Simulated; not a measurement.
A junction of MgSe and CdS (zinc blende or diamond type) with the (110) plane, the lattice of Ge, plain interfaces has a valence offset of +0.18 eV and a conduction offset of -1.21 eV (CdS less MgSe; cell of 7/7 layers).

Plane-wave PAW runs of the program at 420 eV without spin–orbit coupling: superlattices relaxed at PBE give the line-up of the potential, and HSE06 the edges of the strained bulks, on coarser meshes and at the points of PBE's edges. Conduction edges are the lowest valleys, and lattices are PBE's, which mostly lie over measured ones. Materials are held in the type named, stable or not, and perovskites are cubic and untilted by symmetry.

The pair is picked from cases where an offset moves by 0.05 eV or more; larger jumps than 0.2 eV per 1 % of strain, or 0.6 eV, are left out as doubtful line-ups.

Question: How do they change on going to the lattice of MgSe, all else kept?

Answer: The valence offset moves by +0.17 eV to +0.35 eV, and the conduction offset stays within 0.05 eV, at -1.20 eV.
